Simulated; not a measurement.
Band offsets of SrSnO3 less SrHfO3 at a (001) junction, both in the cubic perovskite type (SrHfO3 and SrSnO3 held in this type, which need not be the stable form; untilted and non-polar, as the cell's symmetry holds it, where a distortion can lie lower) on the lattice of SrHfO3, plain interfaces, from a 4/4 superlattice relaxed at PBE. Every level ran on that geometry; hybrids on coarser meshes.

Methods: PBE (plane waves to 420 eV, PAW); HSE06 (plane waves to 420 eV, PAW). Geometries and values that name no level are of the first. No spin–orbit coupling. Its k-point mesh 6×6×1, Fermi–Dirac width 0.01 eV. HSE06 ran on meshes of its own (5×5×5, 4×4×1); its edges and gaps are taken over the mesh and over extra points off it, mostly where PBE has its edges.

```tsv
level	valence offset (eV)	conduction offset (eV)	alignment
PBE	-0.10	–	–
HSE06 edges, PBE line-up	[?]	[?]	[?]
HSE06	[?]	[?]	–
```

### Question
Complete the blanks.

### Answer

- HSE06 edges, PBE line-up, valence offset (eV): -0.23
- HSE06 edges, PBE line-up, conduction offset (eV): -3.08
- HSE06 edges, PBE line-up, alignment: type II
- HSE06, valence offset (eV): -0.25
- HSE06, conduction offset (eV): -3.10

Against the last row, PBE's valence offset differs by +0.15 eV (PBE less that row).
